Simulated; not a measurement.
Band offset of Si/ZnS (110) on Si by the potential line-up, from a (110) superlattice of 12 layers of Si and 8 of ZnS (both in the zinc blende type), in-plane lattice that of Si; the cell holds Si24Zn8S8. Offsets are the edge of ZnS less that of Si.

Values marked by level come from PBE (plane waves to 420 eV, PAW); HSE06 (plane waves to 420 eV, PAW). Geometries and values that name no level are of the first. Spin–orbit coupling is left out; PBE gaps are too small against experiment. Its k-point mesh 6×5×1, Fermi–Dirac width 0.01 eV. HSE06 ran on meshes of its own (5×4×5); its edges and gaps are taken over the mesh and over extra points off it, mostly where PBE has its edges.

| quantity (eV) | Si | ZnS |
|---|---|---|
| valence edge over the bulk's mean potential (HSE06) | 4.333 | 1.431 |
| conduction edge over the same (HSE06) | 5.494 | 4.603 |

In the superlattice the mean electrostatic potential energy in ZnS lies +1.254 eV against that in Si (PBE).

Problem. Work out the offsets and the type of alignment.

Solution. Valence: 1.431 − (4.333) + (+1.254) = -1.65 eV. Conduction: 4.603 − (5.494) + (+1.254) = +0.36 eV. The junction is type I (straddling).
